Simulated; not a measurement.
CdI2 (P3m1, No. 156, 9 atoms in the cell; start mp-570437; a measured phase of this formula has another space group) was calculated with r²SCAN (PAW).

Settings: plane-wave cutoff 500 eV, 12×12×2 k mesh (along the axes of the cell as run), Fermi–Dirac smearing 0.05 eV, scalar-relativistic PAW data made under PBE.

Cell (relaxed at this level):

```cif
data_Cd3I6
_chemical_formula_sum 'Cd3 I6'
_space_group_name_H-M_alt 'P3m1'
_space_group_IT_number 156
_space_group_name_Hall 'P 3 -2"'
_cell_length_a 4.28859
_cell_length_b 4.28859
_cell_length_c 21.58681
_cell_angle_alpha 90.000
_cell_angle_beta 90.000
_cell_angle_gamma 120.000
loop_
_atom_site_label
_atom_site_type_symbol
_atom_site_symmetry_multiplicity
_atom_site_Wyckoff_symbol
_atom_site_fract_x
_atom_site_fract_y
_atom_site_fract_z
_atom_site_occupancy
Cd1 Cd 1 a 0.00000 0.00000 0.08322 1
Cd2 Cd 1 b 0.33333 0.66667 0.41665 1
Cd3 Cd 1 b 0.33333 0.66667 0.75015 1
I1 I 1 a 0.00000 0.00000 0.67070 1
I2 I 1 c 0.66667 0.33333 0.82957 1
I3 I 1 c 0.66667 0.33333 0.16266 1
I4 I 1 a 0.00000 0.00000 0.33719 1
I5 I 1 b 0.33333 0.66667 0.00377 1
I6 I 1 c 0.66667 0.33333 0.49610 1
```

Q: Predict the band gap.

A: 
band gap: 2.78 eV (on the SCF k mesh)

Note: the relaxation could not lower the start's symmetry, so the cell can be a saddle point above a distorted one; the cell has widely spaced layers and the level no dispersion term, so their spacing and the moduli can rest on weak binding.

Spin–orbit coupling is not included; with these elements it can move the gap by several tenths of an eV or more.

A start named mp-… is a Materials Project structure, which need not be a measured phase.

The program is a code for electronic structure.
